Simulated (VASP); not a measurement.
AlN: band gap against strain

AlN (wurtzite, P6_3mc, 10.458 Å³/atom and stress up to 0.12 GPa in the relaxed cell, c along z) under a strain ε along a direction in the basal plane (axis x), the other axes held. PBEsol in VASP (plane waves, PAW), 600 eV, 12×12×6 Γ-centred mesh, Gaussian smearing 0.05 eV; ions are relaxed, or left where forces stay under 0.02 eV/Å, within the symmetry of each cell. Gaps are the smallest on the run's k-mesh, which can miss an edge that lies off it, without spin-orbit coupling; in all rows the valence edge lies at Γ and the conduction edge at Γ.

Here s stands for strain and Eg for gap.

```
strain (%)  gap (eV)
----------  --------
-3.00              ?
-1.50          4.284
-1.00          4.228
-0.50          4.171
0.00           4.115
```

Problem. Fit Eg against s with a straight line, and predict the withheld value at s = -3.00.

Solution. Means: s -0.75000, Eg 4.1995. About the means, the sum of products is -0.14100 and the sum of squares of s is 1.2500; the slope is their ratio. Least squares gives Eg = 4.1149 - 0.11280·s. Residuals (row less fit): -0.0001, 0.0003, -0.0003, 0.0001; standard error 0.0003 (degrees of freedom: 2). Over these rows the gap moves by -11.28 ± 0.03 eV per unit strain. At the withheld row, Eg = 4.1149 - 0.11280 × (-3.0) = 4.4533 eV. The calculation gives 4.428 eV, 0.0253 eV below the prediction (8.1 % of the range of Eg in the table, this value included). The row lies outside the fitted rows, so this is an extrapolation. The scatter of the fitted rows lies at the last printed digit.

A polynomial of degree 2 through the 6 other runs of the series gives 4.453 there, so a smooth further term doesn't account for the miss: another band at Γ may take over as a band edge. Rows are the converged runs of the series near zero and its far end; series whose fitted rows scatter by over a few per cent of the range, as at a crossing or softening among them, aren't shown in this form, nor equations of state whose B0' disagrees with the runs' pressures. Most that stay on the fit to the last digits aren't either.
